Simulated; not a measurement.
For antifluorite Rb2S, PBE-D3(BJ) (plane waves, PAW) gives:

lattice parameter a: 7.707 Å
cohesive energy: 2.75 eV/atom

What does r²SCAN (plane waves, PAW) give for the same quantities?


- lattice constant a: 7.771 Å (grows by 0.8 %)
- cohesive energy: 2.69 eV/atom (drops by 0.06 eV/atom)

Changes are worked out from the printed values.

Unless a cell is named, each level is at its own relaxed cell (PBE-D3(BJ) 38.14, r²SCAN 39.10 Å³/atom).

The program's density-functional and Hartree–Fock values are scalar-relativistic unless marked +SOC, with PAW data made under PBE.

The program is an electronic-structure code.
